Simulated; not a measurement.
CsCl-type AlPd (cell taken from a computed entry), treated with PBE (PAW).

Run with plane-wave cutoff 500 eV, 18×18×18 k mesh, Fermi–Dirac smearing 0.1 eV, scalar-relativistic PAW data made under PBE.

Computed at the level's own relaxed cell.

Problem. Give the computed equilibrium volume per atom and lattice constant a.

Solution. 
equilibrium volume per atom: 14.56 Å³/atom
lattice constant a: 3.076 Å

The run finds no gap.

Note: the relaxation could not lower the start's symmetry, so the cell can be a saddle point above a distorted one.

Computed values are for the static lattice.

Computing time: around 40 core-seconds (rough).
